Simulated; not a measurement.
Consider a 16-atom cell of (Al,Ga)N started in the wurtzite structure, site fractions Al 0.625, Ga 0.375, short-range order -0.07 in the first shell of the mixed sites (0 is random, a negative value favours unlike neighbours), space group P1 at the end. Its start:

```yaml
crystal:
  lattice:
    - [6.32388, -0.00014, -0.00011]
    - [-0.00012, 5.47569, 0.00011]
    - [-0.00009, 0.00010, 5.09427]
  atoms:
    - { symbol: Al, position: [0.00263, 0.33430, 0.99915] }
    - { symbol: Ga, position: [0.49684, 0.33359, 0.99853] }
    - { symbol: Al, position: [0.24867, 0.83447, 0.99940] }
    - { symbol: Ga, position: [0.75151, 0.83069, 0.99815] }
    - { symbol: Al, position: [0.24877, 0.16469, 0.49938] }
    - { symbol: Ga, position: [0.75140, 0.16810, 0.49703] }
    - { symbol: Al, position: [0.49764, 0.66810, 0.49830] }
    - { symbol: Al, position: [0.00249, 0.66572, 0.49895] }
    - { symbol: N, position: [0.00744, 0.33768, 0.37376] }
    - { symbol: N, position: [0.49302, 0.33684, 0.38395] }
    - { symbol: N, position: [0.24933, 0.83511, 0.37533] }
    - { symbol: N, position: [0.75082, 0.82387, 0.38394] }
    - { symbol: N, position: [0.24333, 0.16106, 0.87372] }
    - { symbol: N, position: [0.75597, 0.17173, 0.88224] }
    - { symbol: N, position: [0.49289, 0.67225, 0.87249] }
    - { symbol: N, position: [0.00726, 0.66180, 0.87368] }
```

The mixing enthalpy is taken against the end members in the wurtzite type, relaxed in the same cell and mesh.

Values marked by level come from PBE (plane waves to 420 eV, PAW); HSE06 (plane waves to 420 eV, PAW). Geometries and values that name no level are of the first. Scalar-relativistic, without spin–orbit coupling; PBE gaps are too small against experiment. Its k-point mesh 3×4×4, Fermi–Dirac width 0.01 eV. HSE06 ran on meshes of its own (2×3×3); its edges and gaps are taken over the mesh and over extra points off it, mostly where PBE has its edges.

| end member | weight | volume per atom (Å³) | PBE gap (eV) |
|---|---|---|---|
| AlN | 0.625 | 10.64 | 4.03 |
| GaN | 0.375 | 11.76 | 1.71 |

Question: Predict the alloy's volume, bond lengths, mixing enthalpy and gap.

Answer: 
```
Property                                                                                                Value
----------------------------------------------------------  -------------------------------------------------
volume per atom                                                                                      11.05 Å³
Al–N bonds                                                       1.907 Å on average, from 1.891 to 1.923 (20)
Ga–N bonds                                                       1.968 Å on average, from 1.956 to 1.977 (12)
mixing enthalpy per site of the mixed sublattice                                                        8 meV
departure of the mean lattice parameter from Vegard's line  under 0.15 %, inside the noise of the relaxations
PBE gap over the mesh and listed points off it                                                        3.11 eV
HSE06 gap (2×3×3 mesh)                                                                                4.43 eV
gap bowing from this cell (PBE)                                                                        0.2 eV
gap bowing from this cell (HSE06)                                                                      0.2 eV
```
